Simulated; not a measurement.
A periodic model of amorphous In$_{10}$Ga$_{10}$Zn$_{5}$O$_{35}$:

```
Ga2In2ZnO7
1.0
    9.26019     0.00000     0.00000
    0.00000     9.26019     0.00000
    0.00000     0.00000     9.26019
In Ga Zn O
10 10 5 35
Cartesian
  2.29521   6.14531   4.53395
  8.42121   7.49936   4.36246
  1.54934   0.75565   5.71976
  7.72448   8.97459   0.76263
  8.90073   3.97245   5.28545
  7.42291   0.22809   6.73009
  6.08844   1.92873   3.29577
  5.80961   5.37783   3.87427
  0.30313   6.12735   7.93612
  8.82459   2.74225   8.42428
  1.73415   9.21459   8.76955
  4.79033   8.46540   4.65235
  2.85700   3.88882   7.41027
  4.80972   3.58032   0.43341
  1.68067   4.31473   1.41577
  5.99153   3.20041   6.27217
  4.38562   0.21354   1.36000
  1.50790   7.45310   1.73988
  9.05927   2.15751   2.82868
  6.63076   6.10116   7.52665
  4.19676   1.11580   7.24162
  3.52248   7.09100   7.19239
  4.80220   6.66991   0.90927
  3.05740   3.12640   4.36231
  7.65453   5.32416   1.32466
  5.14359   2.05418   1.39133
  6.65577   5.04991   5.94503
  6.47660   7.96338   5.34045
  4.86386   3.38260   7.80017
  7.74935   4.90120   8.70225
  0.23871   5.95172   5.51864
  2.38630   4.51029   3.12417
  5.85937   8.31962   1.17977
  3.25888   7.81053   1.36102
  7.37309   1.19452   8.64851
  0.73768   5.89209   0.97707
  2.99258   4.04447   0.12085
  3.16235   5.33857   6.25458
  8.96702   9.20123   5.37137
  7.77559   3.40727   3.50710
  7.48648   6.29114   2.95580
  3.44891   0.67370   8.97078
  5.68740   1.27842   6.02178
  7.84579   2.67392   6.47808
  1.18636   7.60794   3.53704
  5.00602   6.50763   8.21188
  2.91971   2.38107   6.20028
  1.04955   2.32135   4.23328
  0.82120   1.11850   7.69175
  7.85981   7.53238   7.91856
  7.82707   0.77800   2.65942
  3.38291   8.73611   5.93806
  4.49175   0.50121   3.33775
  0.38432   2.95267   1.22509
  5.56038   4.93672   1.52687
  4.27036   6.77008   3.98428
  0.57541   8.88462   0.96065
  0.92137   4.11730   7.47268
  1.79512   7.55137   7.92986
  5.06703   3.44795   4.45293
```

Methods: PBE, scalar-relativistic without spin-orbit coupling; r2SCAN, scalar-relativistic without spin-orbit coupling; HSE06, scalar-relativistic without spin-orbit coupling. Neutral PBE cell, relaxed on the zone centre alone; sampling for its pressure and energy: a 2×2×2 Γ-centred mesh; Fermi-Dirac width 0.02 eV; no spin polarisation. Exact exchange is cut at the faces of this 9 Å cell, which leaves hybrid gaps a finite-size error.

A CHGNet melt-quench gave the starting glass, which DFT then relaxed. O atoms were pushed apart under 1.9 Å during the dynamics, to hinder bonds among them. The hot cell started wider than the set density and was brought back towards it in steps. It is the lowest in DFT energy of 2 quenches. It is a model cell: composition and starting density were chosen by hand, and all elements were melted together. No dispersion term was used. A short ab initio anneal came between quench and relaxation. Its density started from a set value of 5.74 and ended at 5.71 g/cm³. Cooling (nominally 84 K/ps over its main leg) ran many orders faster than in experiment, which tends to leave more defects and strain. A cell of this size samples the disorder only roughly. The volume was free in the relaxation, at fixed shape.

Q: Give the pressure, the energy against reference phases and the spacing of the highest filled and lowest empty levels.

A: 
```yaml
Pressure on a 2×2×2 Γ-centred mesh: 1.3 kbar
Largest force and stress component on that mesh (the relaxation ran on the zone centre alone): 0.11 eV/Å and 1.4 GPa
Energy relative to spinel ZnGa2O4 + bixbyite In2O3 (lowest mix at this level among the phases computed, not always the ambient ones): 0.155 eV/atom
Level gap on a 2×2×2 Γ-centred mesh (PBE): 0.84 eV
Level gap at the zone centre (PBE): 0.86 eV
Level gap at the zone centre (r2SCAN): 1.33 eV
Level gap at the zone centre (HSE06): 2.48 eV
Distance between the nearest levels spread over more than a fifth of the atoms or a third of the atoms of their main element (six at least) (PBE, zone centre): 1.08 eV
```

Q: At PBE and the zone centre, how localised are the states just below and above the Fermi level (participation number: the atoms over which a state spreads)?

A: The highest filled state is spread over 7.5 atoms' worth, largest on O46, with weights by element (charge in smoothed Voronoi cells) O 0.86, Zn 0.11, Ga 0.02. The lowest empty state is spread over 55.2 atoms' worth, largest on In5, with weights by element (charge in smoothed Voronoi cells) O 0.52, In 0.24, Ga 0.14.

At PBE the levels at the filled edge of the gap are localised (band-tail or defect states).

Neighbours within In-In 3.12 Å, In-Ga 2.90 Å, In-Zn 2.90 Å, In-O 2.68 Å, Ga-Ga 2.68 Å, Ga-Zn 2.68 Å, Ga-O 2.26 Å, Zn-Zn 2.68 Å, Zn-O 2.26 Å, O-O 1.58 Å count as bonded. Two cations that share two anions don't count as bonded, nor two that share one unless they lie closer than In-In 3.04 Å, In-Ga 2.82 Å, In-Zn 2.82 Å, Ga-Ga 2.61 Å, Ga-Zn 2.61 Å, Zn-Zn 2.61 Å.

Added carriers, by PBE, scalar-relativistic without spin-orbit coupling on the zone centre alone. Charged cells keep the cell fixed and stand in a uniform background, with no image correction, at a width of 0.01 eV; where the count is odd the moment is locked at 1 μB, unless the neutral cell bore moments. Each starts from the undistorted neutral geometry alone. PBE's self-interaction favours spread-out carriers, so it can miss traps that a hybrid finds.

Q: What happens at PBE when the cell takes an extra electron and the atoms relax?

A: Relaxation lowers the charged cell by 0.01 eV. The largest moves are O31 0.02 Å, Zn24 0.02 Å, O48 0.02 Å, In5 0.02 Å. The level that holds the added charge spreads over 55.1 atoms' worth, most on In5 (weight 0.03): a carrier spread over the cell. No bond crosses its cut-off with a change of over 0.15 Å (metal-metal contacts aside). Made neutral again at that geometry, the cell lies +0.01 eV from the neutral start.

Q: What happens at PBE when the cell takes a hole and the atoms relax?

A: Relaxation lowers the charged cell by 0.08 eV. The largest moves are O59 0.12 Å, O42 0.07 Å, O38 0.06 Å, O39 0.05 Å. The level that was emptied spreads over 12.1 atoms' worth, most on O34 (weight 0.18): a partly localised carrier. No bond crosses its cut-off with a change of over 0.15 Å (metal-metal contacts aside). Made neutral again at that geometry, the cell lies +0.12 eV from the neutral start (a closed shell was imposed there, with levels 0.56 eV apart, so this is an upper bound).
